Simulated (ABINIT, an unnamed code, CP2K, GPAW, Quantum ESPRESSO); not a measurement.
# SrGe₂Ir₂ (I4/mmm, 5 atoms in the cell) computed with different codes at matched settings

Self-consistent single point, at a second geometry (lattice scaled by 0.98). First geometry:

```
CELL_PARAMETERS angstrom
     -2.10214     2.10214     5.40077
      2.10214    -2.10214     5.40077
      2.10214     2.10214    -5.40077
ATOMIC_POSITIONS crystal
  Sr 0.00000 0.00000 0.00000
  Ge 0.36871 0.36871 0.00000
  Ge 0.63129 0.63129 0.00000
  Ir 0.25000 0.75000 0.50000
  Ir 0.75000 0.25000 0.50000
```

Shared settings, as the unnamed code writes them: kpoints.mp_grid.grid = 7 7 7; scf.occupations.method = gaussian; scf.occupations.width = 0.136 eV. Potentials and cutoffs stand in the table.

```tsv
code	model	ΔF from the first geometry (meV/atom)	pressure (GPa)	largest force (eV/Å)	cutoff
Quantum ESPRESSO	PBEsol, PSlibrary PAW (PBE) pseudopotentials	26.1	8.83	1.279	45 Ry
unnamed code	PBEsol, PAW files made with PBE	14.6	7.08	1.001	420 eV
CP2K	PBEsol, GPW, DZVP-MOLOPT-SR-GTH basis, GTH-PBE potentials (GTH_POTENTIALS)	37.5	10.64	1.249	grid 500 Ry
GPAW	PBEsol, GPAW PAW datasets PBEsol (made by gpaw-setup)	17.2	7.45	1.025	550 eV
ABINIT	PBEsol, norm-conserving pseudopotentials (PseudoDojo nc-sr-04 PBEsol standard)	14.8	7.13	1.019	39 Ha
```

On the unnamed code's run: spin-orbit coupling is off. Spin polarisation is off.

The spread over the programs that give each value: ΔF from the first geometry within 22.9 meV/atom; pressure within 3.56 GPa; largest force within 0.278 eV/Å.

CP2K uses small atom-centred bases, whose incompleteness enters pressures, forces and empty levels differently from a plane-wave cutoff. The unnamed code's pressure is given at a fixed set of plane waves, as the other plane-wave codes print theirs; with its correction for the finite basis it is 7.14 GPa. In the pressure, Quantum ESPRESSO (by 1.54) and CP2K (by 3.35) lie more than 1 GPa from the median of the plane-wave programs. In the force vectors, Quantum ESPRESSO (by 0.257) and CP2K (by 0.227) lie more than 0.08 eV/Å from the median of the plane-wave programs. Quantum ESPRESSO's potentials treat only 36 electrons in the cell as valence and keep Ir's 5p shell in the core, against 48 electrons in GPAW's and 72 in the unnamed code's, so its deviations can't be read as the code's own.

The starting cell comes from a database of computed structures (which also holds hypothetical and non-ambient phases and stackings), without a prior relaxation at this level. For this run, on top of that: lattice scaled by 0.98.

Left out of this page: Elk and FLEUR (not drawn, or without a comparable value); SIESTA (unsound by tests on forces, stress, charge or solver warnings).

Keys are those of the unnamed code.
